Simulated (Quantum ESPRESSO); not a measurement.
Input and output of a zone-centre phonon calculation for SrGe₂Ru₂ (I4/mmm, 5 atoms in the cell) (Quantum ESPRESSO).

Computed with LDA (PZ), GBRV 1.5 ultrasoft (LDA) pseudopotentials (plane waves; Quantum ESPRESSO).

```
CELL_PARAMETERS angstrom
     -2.15004     2.15004     5.14129
      2.15004    -2.15004     5.14129
      2.15004     2.15004    -5.14129
ATOMIC_POSITIONS crystal
  Sr 0.00000 0.00000 0.00000
  Ge 0.64218 0.64218 0.00000
  Ge 0.35782 0.35782 0.00000
  Ru 0.75000 0.25000 0.50000
  Ru 0.25000 0.75000 0.50000
```

Reference input (self-consistent single point, DFT, LDA (PZ), plane waves, GBRV 1.5 ultrasoft (LDA) pseudopotentials): ecutwfc = 50 Ry; ecutrho = 400 Ry; occupations = smearing; smearing = fd; degauss = 0.0073499 Ry; potentials = {Sr: sr_lda_v1.uspp.F.UPF, Ge: ge_lda_v1.4.uspp.F.UPF, Ru: ru_lda_v1.2.uspp.F.UPF}; K_POINTS = automatic 5 5 5 0 0 0; conv_thr = 1e-10 Ry; mixing_beta = 0.7. This run's input differs from it in these lines:

```diff
@@ -13,4 +13,4 @@
     ntyp = 3
-    ecutwfc = 50
-    ecutrho = 400
+    ecutwfc = 25
+    ecutrho = 200
     occupations = 'smearing'
```

Step 2 (ph.x):

```fortran
phonons at the zone centre
&INPUTPH
    prefix = 'sr(geru)2'
    outdir = './work'
    tr2_ph = 1.0d-14
    fildyn = 'dyn.G'
/
0.0 0.0 0.0
```

Step 3 (dynmat.x):

```fortran
&INPUT
    fildyn = 'dyn.G'
    asr = 'crystal'
/
```

Log, with long lists cut:

Output of step 1:

```
     Self-consistent Calculation

     iteration #  1     ecut=    25.00 Ry     beta= 0.70

---- Real-time Memory Report at c_bands before calling an iterative solver
           145 MiB given to the printing process from OS
            52 MiB allocation reported by mallinfo(arena+hblkhd)
------------------

     negative rho (up, down):  2.022E-01 0.000E+00

     total energy              =    -884.49271448 Ry
     estimated scf accuracy    <       1.51983505 Ry

     iteration #  2     ecut=    25.00 Ry     beta= 0.70

---- Real-time Memory Report at c_bands before calling an iterative solver
   [... lines left out ...]
           176 MiB given to the printing process from OS
            65 MiB allocation reported by mallinfo(arena+hblkhd)
------------------

     negative rho (up, down):  2.061E-01 0.000E+00

     total energy              =    -885.02443508 Ry
     estimated scf accuracy    <          1.7E-10 Ry

     iteration # 11     ecut=    25.00 Ry     beta= 0.70

---- Real-time Memory Report at c_bands before calling an iterative solver
           176 MiB given to the printing process from OS
            65 MiB allocation reported by mallinfo(arena+hblkhd)
------------------

     negative rho (up, down):  2.061E-01 0.000E+00
     End of self-consistent calculation

     the Fermi energy is    13.4382 ev

!    total energy              =    -885.02443508 Ry
     estimated scf accuracy    <          1.1E-12 Ry
     smearing contrib. (-TS)   =      -0.00496406 Ry
     internal energy E=F+TS    =    -885.01947103 Ry

     convergence has been achieved in  11 iterations

     negative rho (up, down):  2.061E-01 0.000E+00

     Forces acting on atoms (cartesian axes, Ry/au):

     atom    1 type  1   force =     0.00000000    0.00000000    0.00000000
     atom    2 type  2   force =    -0.00000000    0.00000000   -0.00187773
     atom    3 type  2   force =     0.00000000    0.00000000    0.00187773
     atom    4 type  3   force =    -0.00000000   -0.00000000   -0.00000000
     atom    5 type  3   force =     0.00000000    0.00000000    0.00000000

     Total force =     0.002656     Total SCF correction =     0.000001

     negative rho (up, down):  2.061E-01 0.000E+00
          total   stress  (Ry/bohr**3)                   (kbar)     P=     -664.40
  -0.00450825  -0.00000000   0.00000000         -663.19       -0.00        0.00
  -0.00000000  -0.00450825   0.00000000           -0.00     -663.19        0.00
   0.00000000  -0.00000000  -0.00453300            0.00       -0.00     -666.83

   JOB DONE.
```

Output of step 2:

```
     Reading xml data from directory:

     ./work/sr(geru)2.save/

     G-vector sticks info
     --------------------
     sticks:   dense  smooth     PW     G-vecs:    dense   smooth      PW
     Sum        1775     881    287                30663    10835    1961

     negative rho (up, down):  2.061E-01 0.000E+00
     Reading collected, re-writing distributed wavefunctions in ./work/

     Number and degeneracy of irreps per q-point
       N         xq(1)         xq(2)         xq(3)   N irreps
       1   0.000000000   0.000000000   0.000000000      10
        1   1   2   2   1   1   1   2   2   2

     Calculation of q =    0.0000000   0.0000000   0.0000000

     phonons at the zone centre

     bravais-lattice index     =            0
   [... lines left out ...]

     Representation     3      2 modes -  To be done

     Representation     4      2 modes -  To be done

     Representation     5      1 modes -  To be done

     Representation     6      1 modes -  To be done

     Representation     7      1 modes -  To be done

     Representation     8      2 modes -  To be done

     Representation     9      2 modes -  To be done

     Representation    10      2 modes -  To be done

     Alpha used in Ewald sum =   1.8000

     negative rho (up, down):  2.061E-01 0.000E+00
     Representation #   1 mode #   1

     Self-consistent Calculation

      iter #   1   av.it.:   9.1
      thresh= 1.000E-02 alpha_mix =  0.700 |ddv_scf|^2 =  6.313E-05

      iter #   2   av.it.:  16.4
      thresh= 7.945E-04 alpha_mix =  0.700 |ddv_scf|^2 =  4.415E-04

   [... 6 blocks of this kind left out ...]

      iter #   9   av.it.:  16.2
      thresh= 3.509E-08 alpha_mix =  0.700 |ddv_scf|^2 =  4.216E-16
     End of self-consistent calculation

     Convergence has been achieved

     Representation #   2 mode #   2

     Self-consistent Calculation

      iter #   1   av.it.:   8.6
      thresh= 1.000E-02 alpha_mix =  0.700 |ddv_scf|^2 =  1.138E-05

      iter #   2   av.it.:  16.1
      thresh= 3.373E-04 alpha_mix =  0.700 |ddv_scf|^2 =  4.842E-06

   [... 3 blocks of this kind left out ...]

      iter #   6   av.it.:  16.7
      thresh= 6.895E-08 alpha_mix =  0.700 |ddv_scf|^2 =  2.968E-15

     End of self-consistent calculation

     Convergence has been achieved

   [... 7 blocks of this kind left out ...]

     Representation #  10 modes #  14  15

     Self-consistent Calculation

      iter #   1   av.it.:   8.6
      thresh= 1.000E-02 alpha_mix =  0.700 |ddv_scf|^2 =  1.395E-06

      iter #   2   av.it.:  19.0
   [... lines left out ...]
     freq (   4-   5) =        107.0  [cm-1]   --> E_u  X_5' M_5'  I
     freq (   6-   6) =        114.4  [cm-1]   --> A_2u X_4' M_4'  I
     freq (   7-   8) =        135.4  [cm-1]   --> E_g  X_5  M_5   R
     freq (   9-   9) =        161.4  [cm-1]   --> B_1g X_2  M_2   R
     freq (  10-  10) =        177.7  [cm-1]   --> A_1g X_1  M_1   R
     freq (  11-  11) =        230.5  [cm-1]   --> A_2u X_4' M_4'  I
     freq (  12-  13) =        264.8  [cm-1]   --> E_u  X_5' M_5'  I
     freq (  14-  15) =        284.9  [cm-1]   --> E_g  X_5  M_5   R
   JOB DONE.
```

Output of step 3:

```
     diagonalizing the dynamical matrix ...

 q =      0.00000000     0.00000000     0.00000000
 **************************************************************************
     freq (    1) =      -0.000000 [THz] =      -0.000002 [cm-1]
 (  0.041711   0.000000    -0.445259   0.000000    -0.002132   0.000000   )
 (  0.041711   0.000000    -0.445259   0.000000    -0.002132   0.000000   )
 (  0.041711   0.000000    -0.445259   0.000000    -0.002132   0.000000   )
 (  0.041711   0.000000    -0.445259   0.000000    -0.002132   0.000000   )
 (  0.041711   0.000000    -0.445259   0.000000    -0.002132   0.000000   )
     freq (    2) =      -0.000000 [THz] =      -0.000000 [cm-1]
 ( -0.028048   0.000000    -0.000491   0.000000    -0.446333   0.000000   )
   [... lines left out ...]
     freq (   15) =       8.541169 [THz] =     284.902729 [cm-1]
 (  0.000000   0.000000    -0.000000   0.000000     0.000000   0.000000   )
 (  0.456110   0.000000    -0.266605   0.000000    -0.000000   0.000000   )
 ( -0.456110   0.000000     0.266605   0.000000    -0.000000   0.000000   )
 ( -0.405753   0.000000    -0.237170   0.000000     0.000000   0.000000   )
 (  0.405753   0.000000     0.237170   0.000000    -0.000000   0.000000   )
 **************************************************************************
```

The run converged in 11 iterations. 

Summary of the result:
- Free energy E − TS = -12041.3709 eV
- Fermi level (on the code's own zero) = 13.44 eV
- Pressure = -66.44 GPa (mostly an artefact of the low 25 Ry cutoff: the same cell at 50 Ry gives -3.8 GPa)
- Largest force (vector length) = 0.048 eV/Å (also not converged with cutoff: 0.011 eV/Å at 50 Ry)
- Zone-centre frequencies (cm⁻¹; negative means imaginary; acoustic sum rule imposed, without which the three acoustic modes come out at -30, -30 and -20) = 0, 0, 0, 107, 107, 114, 135, 135, 161, 178, 231, 265, 265, 285, 285

The starting cell comes from a database of computed structures (which also holds hypothetical and non-ambient phases and stackings), without a prior relaxation at this level. Its lattice was rescaled by up to half a per cent. Spin polarisation is off.
